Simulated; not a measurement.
InSe on Al2O3(0001)-slab (the planes next to the gap being Al/O below and Se above; layers strained to one cell), space group P3.

```
CELL_PARAMETERS angstrom
      8.43687     0.00000     0.00000
     -4.21844     7.30655     0.00000
      0.00000     0.00000    34.63700
ATOMIC_POSITIONS crystal
  Al 0.00000 0.00000 0.32481
  Al 0.33333 0.66667 0.32463
  Al 0.66667 0.33333 0.32465
  Al 0.33322 0.00016 0.29103
  Al 0.66694 0.66678 0.29103
  Al 0.99984 0.33306 0.29103
  Al 0.33345 0.33359 0.31602
  Al 0.66641 0.99986 0.31602
  Al 0.00014 0.66655 0.31602
  Al 0.33415 0.00045 0.37957
  Al 0.66630 0.66585 0.37957
  Al 0.99955 0.33370 0.37957
  O  0.22151 0.76584 0.29200
  O  0.55489 0.43242 0.29202
  O  0.88808 0.09872 0.29213
  O  0.21064 0.11192 0.29213
  O  0.54433 0.77849 0.29200
  O  0.87753 0.44511 0.29202
  O  0.43494 0.22772 0.35364
  O  0.76823 0.89396 0.35385
  O  0.10239 0.56156 0.35366
  O  0.43844 0.54083 0.35366
  O  0.77228 0.20723 0.35364
  O  0.10604 0.87426 0.35385
  O  0.12574 0.23177 0.35385
  O  0.45917 0.89761 0.35366
  O  0.79277 0.56506 0.35364
  O  0.23416 0.45567 0.29200
  O  0.56758 0.12247 0.29202
  O  0.90128 0.78936 0.29213
  Al 0.33395 0.99874 0.45441
  Al 0.66479 0.66605 0.45441
  Al 0.00126 0.33521 0.45441
  Al 0.33237 0.33318 0.39142
  Al 0.66682 0.99919 0.39142
  Al 0.00081 0.66763 0.39142
  Al 0.00000 0.00000 0.44590
  Al 0.33333 0.66667 0.44629
  Al 0.66667 0.33333 0.44462
  Al 0.33279 0.32894 0.48334
  Al 0.67106 0.00385 0.48334
  Al 0.99615 0.66721 0.48334
  O  0.23041 0.10456 0.41724
  O  0.56375 0.77062 0.41746
  O  0.89850 0.43859 0.41659
  O  0.54009 0.10150 0.41659
  O  0.87415 0.76959 0.41724
  O  0.20688 0.43625 0.41746
  O  0.11334 0.90184 0.47935
  O  0.44359 0.56397 0.47934
  O  0.77886 0.23683 0.47772
  O  0.09816 0.21150 0.47935
  O  0.43603 0.87962 0.47934
  O  0.76317 0.54204 0.47772
  O  0.45796 0.22114 0.47772
  O  0.78850 0.88666 0.47935
  O  0.12038 0.55641 0.47934
  O  0.22938 0.79312 0.41746
  O  0.56141 0.45991 0.41659
  O  0.89544 0.12585 0.41724
  Se 0.33025 0.17763 0.56372
  Se 0.33333 0.66667 0.56264
  Se 0.82237 0.15262 0.56372
  Se 0.84738 0.66975 0.56372
  In 0.16118 0.33778 0.59802
  In 0.17660 0.83882 0.59802
  In 0.66667 0.33333 0.59572
  In 0.66222 0.82340 0.59802
  In 0.16053 0.33297 0.67892
  In 0.17244 0.83947 0.67892
  In 0.66667 0.33333 0.67705
  In 0.66703 0.82756 0.67892
  Se 0.33543 0.17295 0.71257
  Se 0.33333 0.66667 0.71301
  Se 0.82705 0.16248 0.71257
  Se 0.83752 0.66457 0.71257
```

Method: PBE+D3(BJ) (plane waves to 420 eV, PAW). Scalar-relativistic, without spin–orbit coupling; PBE gaps are too small against experiment. Its k-point mesh 4×4×1, Fermi–Dirac width 0.01 eV. A dipole correction is on.

**Question.** List the levels next to the gap at Γ of this cell's own (folded) zone, from the top of the valence band (the table ends after a fixed count of bands, which can cut a degenerate set).

**Answer.** 
```
band  E − E_v (eV)
----  ------------
v4          -0.547
v3          -0.519
v2          -0.519
v1          -0.067
c1           0.772
c2           1.672
c3           1.672
c4           1.823
```
